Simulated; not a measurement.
Mg2Sn under a change: Mg → Hf

Base system: Mg2Sn (space group Fm-3m, No. 225; a = 6.8160 Å).

Modification: full substitution Mg → Hf; the structure is relaxed again.

Method: PBE/PAW, no SOC, earlier PAW set. Γ-centred 12×12×12 mesh, Fermi–Dirac width 0.05 eV.

```tsv
quantity	base	changed	shift
volume per atom	26.39 Å³	25.16 Å³	-1.23 Å³
density	3.51 g/cm³	10.47 g/cm³	+6.96 g/cm³
space group	Fm-3m (No. 225)	Fm-3m (No. 225)	–
shortest interatomic distance	2.951 Å	2.905 Å	-0.0466 Å
band gap	zero	zero	–
```

Final structure:

```xyz
3
Lattice="0.0000 3.3542 3.3542 3.3542 0.0000 3.3542 3.3542 3.3542 0.0000" Properties=species:S:1:pos:R:3 pbc="T T T"
Sn     0.0000     0.0000     0.0000
Hf     1.6771     1.6771     1.6771
Hf     5.0313     5.0313     5.0313
```

No phonon test of stability was made. As relaxed here, Hf2Sn is a hypothetical phase, not in the database extracts checked. The final runs are not spin-polarised. Hf2Sn has a high density of states at the Fermi level and may be magnetic at this level.
